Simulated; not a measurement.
Base system: CdF₂ in the fluorite structure (space group Fm-3m, No. 225; a = 5.481 Å). Axes: x, y, z lie along the cube axes.

Computed with PBE, spin-orbit coupling left out.

Perturbation: uniaxial strain ε_zz = −1.50 %, all other strain components held at zero; the atoms relax in the strained cell.

Problem. Predict the stress tensor and what it implies for the stiffness.

Solution. Stress of the strained cell less that of the base (GPa, compression positive):
```
   0.92    0.00    0.00
   0.00    0.92    0.00
   0.00    0.00    2.54
```

Then −Δσ_ii/ε with ε = -0.0150 gives secant stiffness values (nonlinear terms included at this strain): C33 ≈ 169 GPa, C13 ≈ 62 GPa and C23 ≈ 62 GPa.

Stability against distortions was not tested.
